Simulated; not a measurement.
The parent structure is BeSe in the zinc blende structure (space group F-43m, No. 216; a = 5.0816 Å). Axes: x, y, z lie along the cube axes.

Calculations: unnamed code, LDA, PAW, cutoff 420 eV, no spin-orbit coupling.

Before the change:

| Item | Value |
|---|---|
| Band gap | 2.40 eV |
| Electron mass | 0.83 mₑ along k, 0.26 mₑ across (at X) |

It is then changed as follows: the cell is compressed by 3.00 % along z with no lateral relaxation; the atoms relax in the strained cell.

### Question
What does the calculation give for the hole mass after the change?

### Answer
The hole mass comes out as 0.24 mₑ along z, 0.41 mₑ across (at Γ).

### Question
What does the calculation give for the band gap after the change?

### Answer
The band gap falls by 0.325 eV (2.40 eV → 2.08 eV).

### Question
Predict the new electron mass.

### Answer
The electron mass changes from 0.83 mₑ along k, 0.26 mₑ across (at X) to 0.78 mₑ along k, 0.26 mₑ across (at X).

Effective masses come from finite differences of ±0.01 Å⁻¹. Along k means along the line from Γ to the band edge. Whether these cells are dynamically stable was not tested.
